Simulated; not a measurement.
**Element substitutions in Bi**

Consider Bi in the A7 type structure (space group R-3m, No. 166; a = 4.5332 Å, c = 11.6537 Å (hexagonal axes)).

Each row replaces one element on all its sites; cell and atoms are relaxed.

Calculations: PBE-D3(BJ), no spin-orbit coupling.

Before the change:

| Item | Value |
|---|---|
| Volume per atom | 34.57 Å³ |

Q: The aim is a volume per atom between 28.11 Å³ and 31.44 Å³. Which of these changes reaches it?
A. Bi → Ni
B. Bi → Si
C. Bi → Fe
D. Bi → Sb

A: D, Bi → Sb. It gives 29.76 Å³; Bi → Fe gives 11.25 Å³; Bi → Si gives 15.67 Å³; Bi → Ni gives 10.52 Å³. Changes not listed may reach it too

The magnetic state is the one reached from the starting moments; the real material's order can differ, and small cells can't hold many antiferromagnetic ones. No symmetry-breaking start was tried, so stability is untested. As relaxed here, Fe and Si are hypothetical phases, not in the database extracts checked. Ni ended as a ferromagnet with 0.62 μB per atom, the usual state of fcc nickel. Fe, Si (to Pm-3m) and Ni (to Fm-3m) changed shape or symmetry markedly on relaxing and may have left the parent's structure type.
